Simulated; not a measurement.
# Convergence study of the k-point mesh for BP (R3m, 2 atoms in the cell)

```
CELL_PARAMETERS angstrom
      0.00000     2.28135     2.28135
      2.28135     0.00000     2.28135
      2.28135     2.28135     0.00000
ATOMIC_POSITIONS crystal
  B  0.00633 0.00633 0.00633
  P  0.25000 0.25000 0.25000
```

Computed with PBE (plane waves, PAW).

Base settings: basis.ecutwfc = 420 eV; kpoints.mp_grid.grid = 9 9 9; hamiltonian.xc = pbe; hamiltonian.pseudopotentials = {kind: paw} (the program's default PAW files); scf.occupations.method = fermi_dirac; scf.occupations.width = 0.05 eV.

The second cell is the first with its lattice scaled by 0.98.

Only quantities that move along the ladder and can be compared are tabulated.

The count of work is k-points × plane waves × bands × iterations; it is no time. 

The starting cell has typed, rounded lattice constants, without a prior relaxation at this level. Its lattice was rescaled by up to half a per cent. One atom was moved a little off its site on purpose. In the base run, forces exceed 1 eV/Å. The program's pressure includes its estimate of the finite-basis (Pulay) stress.

```csv
kpoints.mp_grid.grid,free energy less the last step's (meV/atom),energy of the compressed cell less the first (meV/atom),pressure (GPa),largest difference of a force vector from the last step's (eV/Å),gap on the mesh (eV),count of work / last
2 2 2,1425.96,86.27,13.85,0.366,0.929,0.0022
3 3 3,309.56,32.82,2.22,0.107,1.116,0.0038
4 4 4,84.88,21.57,-0.21,0.037,1.090,0.0083
5 5 5,26.03,18.33,-0.91,0.013,1.018,0.010
6 6 6,8.58,17.22,-1.15,0.005,1.107,0.020
7 7 7,2.98,16.83,-1.22,0.002,1.024,0.024
8 8 8,1.08,16.67,-1.25,0.001,1.054,0.035
9 9 9,0.39,16.64,-1.26,0.000,1.040,0.046
10 10 10,0.15,16.60,-1.27,0.000,1.025,0.063
11 11 11,0.06,16.60,-1.27,0.000,1.053,0.080
12 12 12,0.03,16.59,-1.27,0.000,1.021,0.10
13 13 13,0.01,16.60,-1.27,0.000,1.040,0.13
15 15 15,0.00,16.60,-1.27,0.000,1.025,0.19
16 16 16,0.00,16.59,-1.27,0.000,1.032,0.23
18 18 18,0.00,16.59,-1.27,0.000,1.034,0.32
20 20 20,0.00,16.60,-1.27,0.000,1.025,0.43
22 22 22,0.00,16.59,-1.27,0.000,1.021,0.56
24 24 24,0.00,16.60,-1.27,0.000,1.021,0.72
27 27 27,0.00,16.60,-1.27,0.000,1.022,1.0
```

Coarsest kpoints.mp_grid.grid that holds the forces within 0.01 eV/Å of the last step, with all finer ones: 6 6 6, at 0.020 of the last step's count of work; the step before is off by 0.013 eV/Å.

Coarsest kpoints.mp_grid.grid that holds the pressure within 0.1 GPa of the last step, with all finer ones: 7 7 7, at 0.024 of the last step's count of work; the step before is off by 0.12 GPa.

Coarsest kpoints.mp_grid.grid that holds the energy of the compressed cell less the first within 0.5 meV/atom of the last step, with all finer ones: 7 7 7, at 0.024 of the last step's count of work; the step before is off by 0.62 meV/atom.

The energy difference between the two cells stays within 1 meV/atom of the last step's from 6 6 6 on, the total only from 9 9 9 on: much of the error is common to both cells and cancels.

The gap on the mesh jumps up and down from mesh to mesh; it is no smooth measure of convergence.

Keys are those of the program.
